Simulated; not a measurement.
A geometry from early in the relaxation of H2S on the 1x1 (101) surface of anatase TiO2 (cut with top plane O), one in a 2x1 cell, started at the site 'over Ti at depth 0.9 Å'.

Host crystal: anatase TiO2, with a band gap (PBE, scalar-relativistic without spin-orbit coupling).

```yaml
crystal:
  lattice:
    - [7.59752, 0.00000, 0.00000]
    - [1.89938, 5.20899, 0.00000]
    - [0.00000, 0.00000, 28.50000]
  atoms:
    - { symbol: O, position: [0.14089, 0.43645, 0.33526] }
    - { symbol: O, position: [0.64089, 0.43645, 0.33526] }
    - { symbol: Ti, position: [0.06428, 0.74287, 0.36727] }
    - { symbol: Ti, position: [0.56428, 0.74287, 0.36727] }
    - { symbol: O, position: [0.28898, 0.84409, 0.35911] }
    - { symbol: O, position: [0.78898, 0.84409, 0.35911] }
    - { symbol: O, position: [0.46828, 0.12690, 0.38395] }
    - { symbol: O, position: [0.96828, 0.12690, 0.38395] }
    - { symbol: Ti, position: [0.19890, 0.20438, 0.38398] }
    - { symbol: Ti, position: [0.69890, 0.20438, 0.38398] }
    - { symbol: O, position: [0.11103, 0.55589, 0.41952] }
    - { symbol: O, position: [0.61103, 0.55589, 0.41952] }
    - { symbol: O, position: [0.21927, 0.12291, 0.45736] }
    - { symbol: O, position: [0.71927, 0.12291, 0.45736] }
    - { symbol: Ti, position: [0.13493, 0.46024, 0.48943] }
    - { symbol: Ti, position: [0.63494, 0.45998, 0.48956] }
    - { symbol: O, position: [0.36501, 0.53992, 0.49097] }
    - { symbol: O, position: [0.86491, 0.54006, 0.49096] }
    - { symbol: O, position: [0.04226, 0.83074, 0.50859] }
    - { symbol: O, position: [0.54231, 0.83063, 0.50857] }
    - { symbol: Ti, position: [0.27240, 0.91037, 0.51012] }
    - { symbol: Ti, position: [0.77217, 0.91099, 0.50988] }
    - { symbol: O, position: [0.18802, 0.24804, 0.54199] }
    - { symbol: O, position: [0.68776, 0.24794, 0.54222] }
    - { symbol: O, position: [0.29658, 0.81551, 0.58038] }
    - { symbol: O, position: [0.79472, 0.81845, 0.57969] }
    - { symbol: Ti, position: [0.20678, 0.17346, 0.61435] }
    - { symbol: Ti, position: [0.70670, 0.17042, 0.61510] }
    - { symbol: O, position: [0.43758, 0.25043, 0.61525] }
    - { symbol: O, position: [0.93734, 0.24773, 0.61479] }
    - { symbol: O, position: [0.11585, 0.53234, 0.63966] }
    - { symbol: O, position: [0.61805, 0.53019, 0.64019] }
    - { symbol: Ti, position: [0.34142, 0.63385, 0.63356] }
    - { symbol: Ti, position: [0.84187, 0.63095, 0.63160] }
    - { symbol: O, position: [0.26277, 0.94840, 0.66352] }
    - { symbol: O, position: [0.76441, 0.93753, 0.66395] }
    - { symbol: S, position: [0.36081, 0.56416, 0.74481] }
    - { symbol: H, position: [0.41755, 0.77227, 0.74312] }
    - { symbol: H, position: [0.53646, 0.40401, 0.75583] }
```

Set-up: 39 atoms, 9.4 Å thick at the start under the adsorbate (thin: gaps and levels are the slab's own); mesh 3x4x1; 0.01 eV smearing; dipole correction on; one frame; no symmetry held; no spin, no spin-orbit, no U.

Question: Which of the free atoms feel forces over three tenths of the largest in PBE with D3(BJ) dispersion, and what are they? Held atoms (counted from 1): 1, 2, 3, 4, 5, 6, 7, 8, 9, 10, 11, 12, 13, 14.

Answer: 

| atom | Fx (eV/Å) | Fy | Fz |
|---|---|---|---|
| S37 | 0.36 | 0.00 | -0.12 |
| H38 | -0.19 | -0.26 | -0.02 |
| Ti33 | 0.01 | -0.19 | 0.12 |
| H39 | -0.17 | 0.11 | -0.08 |
| O35 | -0.01 | 0.06 | 0.13 |
| Ti28 | -0.05 | 0.10 | -0.09 |
| Ti27 | 0.04 | 0.04 | -0.10 |
